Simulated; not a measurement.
The reference is KI in the rock salt structure (space group Fm-3m, No. 225; a = 7.182 Å). Axes: x, y, z lie along the cube axes.

Now apply this change: uniaxial strain ε_zz = +2.00 %, all other strain components held at zero; the atoms relax in the strained cell.

Level of theory: PBE (plane waves to 420 eV, PAW, no spin-orbit coupling).

Question: Give the band edges at the high-symmetry points of the new zone, measured from its valence-band maximum.

Answer: 
```tsv
point	valence edge (eV)	conduction edge (eV)
Γ	0.00	3.81
X	-0.32	5.04
P	-0.50	6.39
N	-0.28	5.45
M	-0.31	5.05
S	-0.32	5.69
S₀	-0.32	5.69
R	-0.54	6.34
G	-0.54	6.34
```

The gap is 3.81 eV, direct at Γ.

With I present, leaving out spin-orbit coupling can change the band edges. No phonon test of stability was made. Labels are those of the standard path for the cell's own space group.

The program is a quantum-chemistry and plane-wave code.
